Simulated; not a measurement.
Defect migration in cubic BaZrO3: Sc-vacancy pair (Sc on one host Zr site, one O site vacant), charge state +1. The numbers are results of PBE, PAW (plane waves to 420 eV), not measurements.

Settings: 60 host sites, the relaxed PBE lattice, the Γ point alone, smearing 0.01 eV, spin-restricted, no image-charge correction. No zero-point or tunnelling terms. Spin-orbit coupling is left out. The host phase is not the lowest at 0 K, so the defect can set off distortions of the whole cell. The charge state is imposed; whether it is stable for some Fermi level was not computed. Forms of the defect that were not tried may lie lower. The order of the sites in energy changes with the mesh.

Barriers: single points on a 2×2×2 k-point mesh shifted by half a step at the bands' geometries (across this defect's routes they can differ from the bands' own by several hundredths of an eV, and are uncertain by about as much).

Relaxed starting cell (atoms counted from 1):

```xyz
59
Lattice="8.4545 0.0000 0.0000 0.0000 8.4545 0.0000 0.0000 0.0000 12.6818" Properties=species:S:1:pos:R:3 pbc="T T T"
Ba    -0.1232    -0.0183     0.0690
Ba    -0.0217    -0.0290     4.3309
Ba    -0.0063    -0.1068     8.5524
Ba    -0.1287     4.0906     0.0391
Ba    -0.0881     4.1716     4.3841
Ba    -0.0113     4.1584     8.5841
Ba     4.2969    -0.0155     0.0768
Ba     4.2037    -0.0224     4.3433
Ba     4.1653    -0.0946     8.5201
Ba     4.2717     4.0538     0.0613
Ba     4.2755     4.1654     4.3891
Ba     4.1724     4.1482     8.5891
Sc     2.0862     2.2360     2.2187
Zr     2.0841     2.0565     6.4241
Zr     2.0726     2.0002    10.7082
Zr     2.0877     6.1662     2.1717
Zr     2.0855     6.2619     6.4391
Zr     2.0738     6.2901    10.7353
Zr     6.3210     2.0617     2.2238
Zr     6.3175     2.0343     6.4551
Zr     6.3016     2.0275    10.6282
Zr     6.3099     6.3235     2.2020
Zr     6.3128     6.2879     6.4539
Zr     6.2820     6.2655    10.6592
O      2.1511     0.0329     6.4066
O      2.1426     0.0219    10.2674
O      2.0991     4.2153     2.0962
O      2.1201     4.2870     5.9547
O      2.2220     4.2704    10.7296
O      6.3295    -0.0033     1.8949
O      6.3407     0.0387     6.1265
O      6.4885     0.0113    10.5704
O      6.3350     4.2276     1.9680
O      6.3583     4.2720     6.2491
O      6.4029     4.2543    10.3920
O      0.0049     1.9377     2.0268
O     -0.0080     2.3178     6.3148
O      0.0290     2.3182    10.5783
O      0.0432     6.6074     2.0742
O      0.0036     6.4852     6.2560
O      0.0391     6.4125    10.4798
O      4.2007     1.9469     2.0264
O      4.2293     2.3345     6.3322
O      4.2377     2.2535    10.5553
O      4.1664     6.6043     2.0806
O      4.2219     6.4638     6.2391
O      4.2347     6.4960    10.4812
O      2.1231     1.8190     0.0355
O      2.1097     1.8447     4.1659
O      2.1072     2.2896     8.4366
O      2.1162     6.6638     0.0713
O      2.1038     6.6393     4.1020
O      2.1239     6.1551     8.4335
O      6.3315     2.2151    -0.0459
O      6.3307     2.1803     4.2167
O      6.3527     2.0285     8.4592
O      6.3469     6.2370    -0.0240
O      6.3513     6.2777     4.1811
O      6.3405     6.4460     8.4380
```
Cell charge +1.

End state 1 differs by these moves (Å; atoms that move under 0.15 Å are left out):

```
atom  element     Δx     Δy     Δz
----  -------  -----  -----  -----
1          Ba   0.11   0.13   0.03
7          Ba  -0.21   0.13  -0.03
10         Ba  -0.15  -0.04  -0.02
13         Sc  -0.04  -0.16   0.02
16         Zr   0.14   0.16   0.04
25          O   0.20  -0.02  -0.05
26          O   0.11  -0.01   0.29
27          O  -0.26   0.10  -0.02
28          O   0.19  -0.05   0.37
29          O   0.10   0.00  -0.14
30          O   0.24  -0.07   0.16
33          O   0.20   0.04   0.07
36          O  -0.05   0.18  -0.06
37          O   0.04  -0.17  -0.14
39          O   1.78   1.75   0.00
40          O   0.04  -0.06   0.18
41          O  -0.01  -0.03  -0.19
42          O   0.02   0.16  -0.03
43          O   0.05  -0.15  -0.03
45          O   0.04  -0.25   0.05
46          O   0.07  -0.10  -0.30
47          O   0.04  -0.02   0.28
48          O   0.06   0.28  -0.07
49          O   0.07   0.26   0.08
50          O  -0.08  -0.15   0.04
51          O  -0.31  -0.31   0.00
52          O  -0.28  -0.30   0.07
53          O   0.17   0.18   0.03
54          O  -0.09  -0.13   0.02
57          O   0.34   0.11   0.11
58          O   0.36   0.05  -0.10
59          O  -0.18  -0.10  -0.01
```

Task: What forward and backward barriers to end state 1 does PBE, PAW give?

Result: forward 0.81 eV, backward 0.39 eV; at the saddle point atom 39 has neighbours Ba at 2.49; Zr at 1.92 Å. The saddle point's order was not checked.
